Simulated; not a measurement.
How the bulk modulus B0 of L1₂ (Cu3Au-type) Pt3Co moves with the method

No measured value is used here.

```
level (code)                   value (GPa)  cell (Å³/atom)
-----------------------------  -----------  --------------
LDA                           288           13.73
PBE                           228           14.66
PBEsol                        265           14.05
revPBE                        213           14.88
PBE-D3(BJ)                    253           14.19
PBE-D4                        249           14.25
PBEsol-D3(BJ)                 290           13.66
r²SCAN+rVV10                  254           14.33
B3LYP (VWN-RPA form)          180           15.35
HSE06-D3(BJ)                  267           14.02
r²SCAN0                       242           14.58
r²SCANh                       244           14.50
```

Spin-polarised runs: LDA (parallel moments), PBE (parallel moments), PBEsol (parallel moments), revPBE (parallel moments), PBE-D3(BJ) (parallel moments), PBE-D4 (parallel moments), PBEsol-D3(BJ) (parallel moments), r²SCAN+rVV10 (parallel moments), B3LYP (VWN-RPA form) (parallel moments), HSE06-D3(BJ) (parallel moments), r²SCAN0 (parallel moments), r²SCANh (parallel moments). Density-functional levels without +SOC have no spin–orbit coupling. Each level is taken at its own relaxed cell. Cutoffs and k meshes differ between the levels. The program's density-functional and Hartree–Fock values are scalar-relativistic unless marked +SOC, with PAW data made under PBE.

The program is an electronic-structure code.
